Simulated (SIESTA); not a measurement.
# Worked example: self-consistent single point of a (001) slab of Li2ZrN2 (cut from a parent of space group no. 164; 5 atoms in the cell) in SIESTA

Method: GGA PBEsol, numerical atomic orbitals DZP, PseudoDojo PBEsol standard norm-conserving potentials (rewritten from UPF to PSML) (SIESTA).

Input as run:

```
# files in the folder: Li.psml Zr.psml N.psml (PseudoDojo PBEsol standard)
SystemName  Li2ZrN2
SystemLabel siesta

NumberOfAtoms                5
NumberOfSpecies              3
%block ChemicalSpeciesLabel
  1 3 Li
  2 40 Zr
  3 7 N
%endblock ChemicalSpeciesLabel
LatticeConstant              1.0 Bohr
%block LatticeVectors
     6.213693508    0.000000000    0.000000000
    -3.106845809    5.381216238    0.000000000
     0.000000000    0.000000000   34.357146577
%endblock LatticeVectors
AtomicCoordinatesFormat      Bohr
%block AtomicCoordinatesAndAtomicSpecies
     3.106850176    1.793736952   21.129061073  1
    -0.000002477    3.587479286   13.228085503  1
     0.000000000    0.000000000   17.178573288  2
     3.106850176    1.793736952   14.880836040  3
    -0.000002477    3.587479286   19.476310537  3
%endblock AtomicCoordinatesAndAtomicSpecies

XC.functional                GGA
XC.authors                   PBEsol
PAO.BasisSize                DZP
PAO.EnergyShift              0.01 Ry
PAO.Polarization.NonPerturbative true
MeshCutoff                   300 Ry
%block kgrid.MonkhorstPack
    8   0   0  0.0
    0   8   0  0.0
    0   0   1  0.0
%endblock kgrid.MonkhorstPack
OccupationFunction           FD
ElectronicTemperature        232.09 K

MaxSCFIterations             150
SCF.Mixer.Method             Pulay
SCF.Mixer.Weight             0.2
SCF.Mixer.History            8
SCF.DM.Tolerance             1.0E-05
Diag.ParallelOverK           true
WriteForces                  true
Charge.Mulliken              end
```

Output (repeated stretches shortened):

```
reinit: Reading from file input.fdf

reinit: System Name: Li2ZrN2
reinit: System Label: siesta

coor:   Atomic-coordinates input format  =     Cartesian coordinates
coor:                                            (in Bohr units)

siesta: Atomic coordinates (Bohr) and species
siesta:      3.10685   1.79374  21.12906  1        1
siesta:     -0.00000   3.58748  13.22809  1        2
siesta:      0.00000   0.00000  17.17857  2        3
siesta:      3.10685   1.79374  14.88084  3        4
siesta:     -0.00000   3.58748  19.47631  3        5

siesta: System type = slab

initatomlists: Number of atoms, orbitals, and projectors:      5    57    50

siesta: ******************** Simulation parameters ****************************
redata: Spin configuration                          = none
redata: Time-Reversal Symmetry                      = T
redata: Number of Atomic Species                    =        3
redata: Mesh Cutoff                                 =   300.0000 Ry
redata: Net charge of the system                    =     0.0000 |e|
redata: Min. number of SCF Iter                     =        0
redata: Max. number of SCF Iter                     =      150
redata: SCF convergence failure will abort job
redata: SCF mix quantity                            = Hamiltonian
redata: Mix DM or H after convergence               =   F
redata: Recompute H after scf cycle                 =   F
redata: Mix DM in first SCF step                    =   T
redata: No kicks to SCF
redata: DM Mixing Weight for Kicks                  =     0.5000
redata: Require Harris convergence for SCF          =   F
redata: Harris energy tolerance for SCF             =     0.000100 eV
redata: Require DM convergence for SCF              =   T
redata: DM tolerance for SCF                        =     0.000010
redata: Require EDM convergence for SCF             =   F
redata: EDM tolerance for SCF                       =     0.001000 eV
   [... lines left out ...]
diag: Parallel distribution                         =     1 x     1
diag: Used triangular part                          = Lower
diag: Absolute tolerance                            =  0.100E-15
diag: Orthogonalization factor                      =  0.100E-05
diag: Memory factor                                 =  1.0000

superc: Internal auxiliary supercell:     7 x     7 x     1  =      49
superc: Number of atoms, orbitals, and projectors:    245   2793   2450

                        Single-point calculation

superc: Internal auxiliary supercell:     7 x     7 x     1  =      49
superc: Number of atoms, orbitals, and projectors:    245   2793   2450

outcell: Unit cell vectors (Ang):
        3.288145    0.000000    0.000000
       -1.644072    2.847617    0.000000
        0.000000    0.000000   18.181019

outcell: Cell vector modules (Ang)   :    3.288145    3.288145   18.181019
outcell: Cell angles (23,13,12) (deg):     90.0000     90.0000    120.0000
outcell: Cell volume (Ang**3)        :    170.2357
new_DM -- step:     1
Initializing Density Matrix...

Attempting to read DM from file... Failed...
DM filled with atomic data:

InitMesh: MESH = 30 x 30 x 192 = 172800
InitMesh: Mesh cutoff (required, used) =   300.000   306.748 Ry

stepf: Fermi-Dirac step function
        iscf     Eharris(eV)        E_KS(eV)     FreeEng(eV)     dDmax    Ef(eV) dHmax(eV)
   scf:    1    -2293.329324    -2323.559629    -2323.559629  1.945125 -6.484804 14.574656
   scf:    2    -2336.408838    -2331.539141    -2331.539141  0.130234 -5.660595  6.540248
   scf:    3    -2331.858963    -2332.373153    -2332.373153  0.117212 -3.948389  1.805249
   scf:    4    -2332.456576    -2332.550622    -2332.550622  0.058025 -4.035792  0.765421
   scf:    5    -2331.031128    -2332.091853    -2332.091853  0.101859 -3.180447  2.539254
   scf:    6    -2332.786280    -2332.588462    -2332.588462  0.056451 -3.348836  0.354852
   [... 3 lines left out ...]
   scf:   10    -2332.595317    -2332.595387    -2332.595387  0.000677 -3.637653  0.036484
   scf:   11    -2332.595415    -2332.595407    -2332.595407  0.000195 -3.628717  0.005020
   scf:   12    -2332.595407    -2332.595407    -2332.595407  0.000026 -3.627868  0.002193
   scf:   13    -2332.595407    -2332.595407    -2332.595407  0.000018 -3.627175  0.000061
   scf:   14    -2332.595407    -2332.595407    -2332.595407  0.000002 -3.627171  0.000003
SCF Convergence by DM+H criterion
max |DM_out - DM_in|         :     0.0000022137
max |H_out - H_in|      (eV) :     0.0000025481
SCF cycle converged after 14 iterations

Using DM_out to compute the final energy and forces

siesta: E_KS(eV) =            -2332.5954

siesta: E_KS - E_eggbox =     -2332.5954

siesta: Atomic forces (eV/Ang):
     1    0.000017   -0.000010   -0.160464
     2   -0.000017    0.000010    0.160464
     3   -0.000000    0.000000    0.000000
     4   -0.000094    0.000055   -0.050141
     5    0.000094   -0.000055    0.050141
   Tot   -0.000000   -0.000000   -0.000000
   Max    0.160464
   Res    0.061387    sqrt( Sum f_i^2 / 3N )
   Max    0.160464    constrained

Stress tensor Voigt[x,y,z,yz,xz,xy] (kbar):       24.25       24.34        5.03        0.00       -0.00        0.08
(Free)E + p*V (eV/cell)    -2334.4949
Target enthalpy (eV/cell)    -2332.5954

siesta: Program's energy decomposition (eV):
siesta: Ebs     =      -626.714602
siesta: Eions   =      3383.583440
siesta: Ena     =       658.136570
siesta: Ekin    =      1048.687765
siesta: Enl     =      -151.754644
siesta: Eso     =         0.000000
siesta: Edftu   =         0.000000
siesta: DEna    =        18.109961
siesta: DUscf   =         2.498935
siesta: DUext   =         0.000000
siesta: Ex      =      -484.027026
siesta: Ec      =       -40.663528
siesta: Exc     =      -524.690553
siesta: Eharris =     -2332.595407
siesta: Etot    =     -2332.595407
siesta: FreeEng =     -2332.595407

siesta: Atomic forces (eV/Ang):
siesta:      1    0.000017   -0.000010   -0.160464
siesta:      2   -0.000017    0.000010    0.160464
siesta:      3   -0.000000    0.000000    0.000000
siesta:      4   -0.000094    0.000055   -0.050141
siesta:      5    0.000094   -0.000055    0.050141
siesta: ----------------------------------------
siesta:    Tot   -0.000000   -0.000000   -0.000000

siesta: Stress tensor (static) (eV/Ang**3):
siesta:     0.015138    0.000049   -0.000002
siesta:     0.000049    0.015195    0.000001
siesta:    -0.000002    0.000001    0.003141

siesta: Cell volume =        170.235746 Ang**3

siesta: Pressure (static):
   [... lines left out ...]
siesta:         -17.87720980        -16.15446738  kBar
   [... lines left out ...]
   1  2.763   1.965   0.109   0.063   0.237   0.151   0.237
   2  2.763   1.965   0.109   0.063   0.237   0.151   0.237

Species: Zr
Atom  Qatom  Qorb
               4s      5s      5s      4py     4pz     4px     5py     5pz
               5px     4dxy    4dyz    4dz2    4dxz    4dx2-y2 4dxy    4dyz
               4dz2    4dxz    4dx2-y2
   3 10.896   1.902   0.075   0.251   1.918   1.943   1.918   0.228   0.176
              0.228   0.431   0.539   0.310   0.539   0.431   0.014  -0.021

              0.022  -0.021   0.014

Species: N
Atom  Qatom  Qorb
               2s      2s      2py     2pz     2px     2py     2pz     2px
               3dxy    3dyz    3dz2    3dxz    3dx2-y2
   4  5.789   1.563   0.042   1.503   1.522   1.503  -0.121  -0.176  -0.121
              0.017   0.015   0.011   0.015   0.017
   5  5.789   1.563   0.042   1.503   1.522   1.503  -0.121  -0.176  -0.121
              0.017   0.015   0.011   0.015   0.017

mulliken: Qtot =       28.000

Mulliken Atomic Populations:
Atom #   charge [q] valence [e]  Species
     1     0.236988    2.763012  Li
     2     0.236988    2.763012  Li
     3     1.103949   10.896051  Zr
     4    -0.788962    5.788962  N
     5    -0.788962    5.788962  N
 Total    -0.000000

siesta: Electric dipole (a.u.)  =    0.000000    0.000000    0.000000
siesta: Electric dipole (Debye) =    0.000000    0.000000    0.000000
```

The run converged in 14 iterations.

The starting cell comes from a database of computed structures (which also holds hypothetical and non-ambient phases and stackings), without a prior relaxation at this level. The slab is cut from that crystal, and its faces are unrelaxed. Its lattice was rescaled by up to half a per cent. Spin polarisation is off, though cut faces can carry moments; a gap of a slab can lie between surface states. Values carry the incompleteness of an atom-centred basis.
